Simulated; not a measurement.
# ZrS2: band gap against strain

ZrS2 (1T layered, P-3m1, 21.814 Å³/atom at rest, c along z) under an equal strain ε in the (0001) plane with the normal axis free, as in a coherent film. PBE-D3(BJ) in a plane-wave DFT program (PAW, default set), 420 eV, 10×10×6 Γ-centred mesh, Fermi-Dirac smearing 0.05 eV; ions are relaxed within the symmetry of each cell. Gaps are the smallest over the k-mesh and a band path, without spin-orbit coupling; in all rows the valence edge lies at Γ and the conduction edge at about 1.1 Å⁻¹ from Γ.

Here s stands for strain and Eg for gap.

```csv
strain (%),gap (eV)
0.00,0.66
0.50,0.69
1.00,0.72
1.50,0.74
3.00,?
```

The 4 complete rows are fitted with a straight line, Eg against s. Means: s 0.75000, Eg 0.703. About the means, the sum of products is 0.067500 and the sum of squares of s is 1.2500; the slope is their ratio. Least squares gives Eg = 0.662 + 0.0540·s. Residuals (row less fit): -0.002, 0.001, 0.004, -0.003; standard error 0.004 (degrees of freedom: 2). Over these rows the gap moves by 5.4 ± 0.3 eV per unit strain.

Question: What does the fit predict for Eg at s = 3.00, and how far is the calculated value from it?

Answer: Eg = 0.662 + 0.0540 × 3.0 = 0.824 eV. The calculation gives 0.82 eV, which the fit meets to the printed digits. The row lies outside the fitted rows, so this is an extrapolation. The fitted rows scatter only by rounding.

Rows are the converged runs of the series near zero and its far end; series whose fitted rows scatter by over a few per cent of the range, as at a crossing or softening among them, aren't shown in this form. Most that stay on the fit to the last digits aren't either.
